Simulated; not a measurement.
Results of r²SCAN (plane waves, PAW) for polar-o ZrO2 (model structure).

Settings: plane-wave cutoff 500 eV, 6×6×6 k mesh, gaussian smearing 0.02 eV, scalar-relativistic PAW data made under PBE.

Cell (relaxed at this level):

ZrO2 has the orthorhombic space group Pca2₁ (No. 29), Pearson symbol oP12. Cell: a = 5.287 Å, b = 5.073 Å, c = 5.098 Å, α = β = γ = 90.00°. Zr on 4a has 7 O at 2.038–2.269 Å. O1 on 4a is coordinated by 1 Zr at 2.038 Å and 2 Zr at 2.157–2.163 Å (trigonal planar). O2 on 4a is coordinated by 2 Zr at 2.128–2.142 Å and 2 Zr at 2.264–2.269 Å. (Neighbours: up to the widest gap in distance over summed covalent radii, below 1.35, at either atom; cation-cation and far metal-metal contacts left out.)

Estimate the band gap that the calculation returns.


- band gap: 4.40 eV (on the SCF k mesh)

Spin–orbit coupling is not included.

A model structure was made by putting elements into a prototype or built by hand; here it ended with the formula and space group of a phase in our tables.
